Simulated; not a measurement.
Rutile MgH2, treated with dielectric-dependent PBE hybrid (plane waves, PAW).

Numerical settings: plane-wave cutoff 460 eV, 6×6×8 k mesh (along the axes of the cell as run), Fermi–Dirac smearing 0.01 eV, exact-exchange fraction 0.252 as found, scalar-relativistic PAW data made under PBE.

Cell (measured lattice):

```
MgH2
1.0
    4.50100     0.00000     0.00000
    0.00000     4.50100     0.00000
    0.00000     0.00000     3.01000
Mg H
2 4
Direct
  0.00000   0.00000   0.00000
  0.50000   0.50000   0.50000
  0.30600   0.30600   0.00000
  0.80600   0.19400   0.50000
  0.19400   0.80600   0.50000
  0.69400   0.69400   0.00000
```

Q: What does this level give for the band gap, smallest direct gap on the k points sampled and Γ–Γ gap?

A: 
- band gap = 5.57 eV (indirect)
- smallest direct gap on the k points sampled = 6.48 eV
- Γ–Γ gap = 6.95 eV

Note: cell and atoms aren't relaxed at this level (largest force component 0.04 eV/Å, pressure -0.5 GPa).

Static lattice: no zero-point or thermal effects.

Cost on a shared machine: very roughly 6 core-minutes.
